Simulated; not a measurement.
Consider BAs in the zinc blende structure (space group F-43m, No. 216; a = 4.7679 Å). Axes: x, y, z lie along the cube axes.

The values are results of DFT with PBEsol, PAW potentials and a 420 eV plane-wave cutoff, spin-orbit coupling left out, not measurements.

It is then changed as follows: every lattice vector is shortened by 2.00 %, atoms relaxed at fixed cell.

**Question.** Predict the stress tensor and what it implies for the stiffness.

**Answer.** Stress of the strained cell less that of the base (GPa, compression positive):
```
   9.62    0.00    0.00
   0.00    9.62    0.00
   0.00    0.00    9.62
```

Then B = −ΔP/(ΔV/V₀) with ΔV/V₀ = -0.0588 gives secant stiffness values (nonlinear terms included at this strain): B ≈ 164 GPa.

As a check, the harmonic strain energy −½ V₀ Δσ:ε is 24 meV/atom; the computed energy rise is 23 meV/atom.

No phonon test of stability was made.
